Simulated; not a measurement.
For BaSi2 (model structure, started from the fluorite type, Fm-3m, No. 225, 3 atoms in the cell), PBEsol (plane waves, PAW) gives:

```
Property                      Result
---------------------  -------------
lattice parameter a          7.124 Å
enthalpy of formation  0.729 eV/atom
```

Question: What does PBE-D3(BJ) (plane waves, PAW) give for the same quantities?

Answer: 
- lattice constant a: 7.159 Å (goes up by 0.5 %)
- formation enthalpy: 0.780 eV/atom (increases by 0.051 eV/atom)

Changes are worked out from the printed values.

Unless a cell is named, each level is at its own relaxed cell (PBEsol 30.13, PBE-D3(BJ) 30.58 Å³/atom).

The program's density-functional and Hartree–Fock values are scalar-relativistic unless marked +SOC, with PAW data made under PBE.

A model structure was made by putting elements into a prototype or built by hand; it is no filed structure, need not be a known phase, and can be a saddle point held by its symmetry.
